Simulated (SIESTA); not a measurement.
A relaxation of cell and atoms of InOF₂ (C2, 4 atoms in the cell) with SIESTA.

Level of theory: GGA PBEsol, numerical atomic orbitals TZP, PseudoDojo PBEsol standard norm-conserving potentials (rewritten from UPF to PSML) in SIESTA.

```
InOF2
1.0
    3.19973    -2.64033     0.00000
    3.19973     2.64033     0.00000
   -0.56157     0.00000     3.97874
In O F
1 1 2
Cartesian
  3.19973  -2.60954   0.00000
  2.91894   1.86280   1.98937
  1.89237  -0.97053   0.49428
  3.94551  -0.97053   3.48447
```

Reference input (self-consistent single point, DFT, GGA PBEsol, numerical atomic orbitals TZP, PseudoDojo PBEsol standard norm-conserving potentials (rewritten from UPF to PSML)): XC.functional = GGA; XC.authors = PBEsol; potentials = PseudoDojo PBEsol standard; PAO.BasisSize = TZP; PAO.EnergyShift = 0.01 Ry; MeshCutoff = 300 Ry; kgrid.MonkhorstPack = 4 4 4; OccupationFunction = FD; ElectronicTemperature = 20 meV; MaxSCFIterations = 150; SCF.Mixer.Method = Broyden; SCF.Mixer.Weight = 0.2. This run's input differs from it in these lines:

```diff
@@ -44,2 +44,7 @@
 Diag.ParallelOverK           true
+MD.TypeOfRun                 FIRE
+MD.Steps                     40
+MD.MaxForceTol               0.02 eV/Ang
+MD.VariableCell              true
+MD.MaxStressTol              0.05 GPa
 WriteForces                  true
```

The program printed (abridged):

```
        iscf     Eharris(eV)        E_KS(eV)     FreeEng(eV)     dDmax    Ef(eV) dHmax(eV)
   scf:    1    -3588.456651    -3584.782601    -3584.796368  1.685490 -7.912454  6.556286
   scf:    2    -3586.320640    -3585.631798    -3585.646173  0.060709 -7.675479  4.345840
   scf:    3    -3586.198347    -3585.977744    -3585.991328  0.079605 -7.473962  1.887595
   scf:    4    -3586.057168    -3586.019937    -3586.033440  0.024222 -7.542249  0.844408
   scf:    5    -3586.040314    -3586.031620    -3586.044855  0.019968 -7.630486  0.034508
   [... 2 lines left out ...]
   scf:    8    -3586.031806    -3586.031867    -3586.045040  0.002564 -7.624007  0.006847
   scf:    9    -3586.031887    -3586.031877    -3586.045043  0.000355 -7.623941  0.003180
   scf:   10    -3586.031892    -3586.031885    -3586.045044  0.000304 -7.623833  0.001230
   scf:   11    -3586.031886    -3586.031885    -3586.045044  0.000075 -7.623654  0.000800
SCF Convergence by DM+H criterion
max |DM_out - DM_in|         :     0.0000754763
max |H_out - H_in|      (eV) :     0.0007997213
SCF cycle converged after 11 iterations

Using DM_out to compute the final energy and forces

siesta: E_KS(eV) =            -3586.0319

siesta: E_KS - E_eggbox =     -3586.0319

siesta: Atomic forces (eV/Ang):
     1    0.000000   -0.331586    0.000000
   [... lines left out ...]
siesta: Pressure (static):        -83.06561530  kBar
siesta: Pressure (total):        -83.06561530  kBar
No target stress found, assuming hydrostatic MD.TargetPressure.
Target stress (kBar)
   [... lines left out, up to the last step ...]
outcell: Cell volume (Ang**3)        :     55.9715
        iscf     Eharris(eV)        E_KS(eV)     FreeEng(eV)     dDmax    Ef(eV) dHmax(eV)
siesta: Pressure (static):         -3.77138373  kBar
siesta: Pressure (total):         -3.77138373  kBar
outcell: Cell volume (Ang**3)        :     55.9715
siesta: FreeEng =     -3586.309931
   [... lines left out ...]

              0.005

Species: F
Atom  Qatom  Qorb
               2s      2s      2s      2py     2pz     2px     2py     2pz
               2px     2py     2pz     2px     3Pdxy   3Pdyz   3Pdz2   3Pdxz
               3Pdx2-y2
   3  7.082   1.551  -0.149   0.429   1.555   1.609   1.531  -0.199  -0.193
             -0.181   0.390   0.369   0.358   0.003   0.002   0.001   0.003

              0.003
   4  7.082   1.551  -0.149   0.429   1.555   1.609   1.531  -0.199  -0.193
             -0.181   0.390   0.369   0.358   0.003   0.002   0.001   0.003

              0.003

mulliken: Qtot =       33.000

Mulliken Atomic Populations:
Atom #   charge [q] valence [e]  Species
     1     0.273880   12.726120  In
     2    -0.110328    6.110328  O
     3    -0.081776    7.081776  F
     4    -0.081776    7.081776  F
 Total    -0.000000
```

The relaxation ended unconverged at its limit of 40 steps. It ran without spin polarisation, although the cell holds an odd number of valence electrons (33), so a magnetic state, which may lie lower, was not tried.

The starting cell comes from a database of computed structures (which also holds hypothetical and non-ambient phases and stackings), without a prior relaxation at this level. Its lattice was rescaled by a random factor within 2.5 % of one. Values carry the incompleteness of an atom-centred basis.

Cost on one core of a shared machine: roughly 20 min.
